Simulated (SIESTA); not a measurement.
Worked example: self-consistent single point of a (001) slab of Ba(MgSb)2 (cut from a parent of space group no. 164; 5 atoms in the cell) in SIESTA.

Method of the run: GGA PBEsol, numerical atomic orbitals DZP, PseudoDojo PBEsol standard norm-conserving potentials (rewritten from UPF to PSML) run with SIESTA 5.4.2.

```
BaMg2Sb2
1.0
    4.78414     0.00000     0.00000
   -2.39207     4.14319     0.00000
    0.00000     0.00000    20.16310
Ba Mg Sb
1 2 2
Direct
  0.00000   0.00000   0.50000
  0.66667   0.33333   0.65283
  0.33333   0.66667   0.34717
  0.66667   0.33333   0.39065
  0.33333   0.66667   0.60935
```

Reference input (self-consistent single point, DFT, GGA PBEsol, numerical atomic orbitals DZP, PseudoDojo PBEsol standard norm-conserving potentials (rewritten from UPF to PSML)): XC.functional = GGA; XC.authors = PBEsol; potentials = PseudoDojo PBEsol standard; PAO.BasisSize = DZP; PAO.EnergyShift = 0.01 Ry; MeshCutoff = 400 Ry; kgrid.MonkhorstPack = 6 6 1; OccupationFunction = FD; ElectronicTemperature = 50 meV; MaxSCFIterations = 150; SCF.Mixer.Method = Broyden; SCF.Mixer.Weight = 0.25. This run's input differs from it in these lines:

```diff
@@ -32,4 +32,4 @@
 %block kgrid.MonkhorstPack
-    6   0   0  0.0
-    0   6   0  0.0
+    7   0   0  0.0
+    0   7   0  0.0
     0   0   1  0.0
```

The program printed (abridged):

```
        iscf     Eharris(eV)        E_KS(eV)     FreeEng(eV)     dDmax    Ef(eV) dHmax(eV)
   scf:    1    -8919.179757    -8923.376653    -8923.376653  1.520365 -3.442839  4.399935
   scf:    2    -8925.032283    -8924.735618    -8924.735618  0.080724 -2.871893  3.001068
   scf:    3    -8925.008406    -8924.888925    -8924.888925  0.033406 -2.871694  2.100675
   scf:    4    -8925.018884    -8924.970219    -8924.970220  0.050818 -2.808103  0.650896
   scf:    5    -8924.975238    -8924.976373    -8924.976374  0.019610 -2.909239  0.184894
   [... 4 lines left out ...]
   scf:   10    -8924.978127    -8924.978127    -8924.978128  0.000139 -2.892430  0.000389
   scf:   11    -8924.978127    -8924.978127    -8924.978128  0.000031 -2.892543  0.000438
   scf:   12    -8924.978127    -8924.978127    -8924.978128  0.000016 -2.892618  0.000353
   scf:   13    -8924.978127    -8924.978127    -8924.978128  0.000008 -2.892670  0.000282
SCF Convergence by DM+H criterion
max |DM_out - DM_in|         :     0.0000078432
max |H_out - H_in|      (eV) :     0.0002822960
SCF cycle converged after 13 iterations

Using DM_out to compute the final energy and forces

siesta: E_KS(eV) =            -8924.9781

siesta: E_KS - E_eggbox =     -8924.9781

siesta: Atomic forces (eV/Ang):
     1   -0.000000    0.000000    0.000173
     2    0.000088   -0.000052   -0.503250
     3   -0.000088    0.000052    0.502945
     4    0.000012   -0.000007   -0.580120
     5   -0.000017    0.000017    0.580297
   Tot   -0.000005    0.000009    0.000045
   Max    0.580297
   Res    0.280416    sqrt( Sum f_i^2 / 3N )
   Max    0.580297    constrained

Stress tensor Voigt[x,y,z,yz,xz,xy] (kbar):        5.92        6.02        1.85       -0.00        0.00        0.09
   [... lines left out ...]
siesta: FreeEng =     -8924.978128
   [... lines left out ...]

siesta: Cell volume =        399.665413 Ang**3

siesta: Pressure (static):
siesta:                Solid            Molecule  Units
siesta:          -0.00003124         -0.00002632  Ry/Bohr**3
siesta:          -0.00286803         -0.00241615  eV/Ang**3
siesta:          -4.59509155         -3.87109502  kBar

siesta: Electric dipole (a.u.)  =    0.000000    0.000000    0.000040
siesta: Electric dipole (Debye) =    0.000000    0.000000    0.000103
```

The run converged in 13 iterations. Against the reference run the free energy drops by 1.3 meV/atom, the largest force moves little (0.579 to 0.580 eV/Å) and the gap on the mesh hardly changes (1.134 to 1.135 eV).

The starting cell comes from a database of computed structures (which also holds hypothetical and non-ambient phases and stackings), without a prior relaxation at this level. The slab is cut from that crystal, and its faces are unrelaxed. Its lattice was rescaled by up to half a per cent. Spin-orbit coupling is off. Values carry the incompleteness of an atom-centred basis. The basis of the alkali or alkaline-earth atoms may lack their empty d shell, which can raise the gap.

Cost on one core of a shared machine: roughly 50 s.
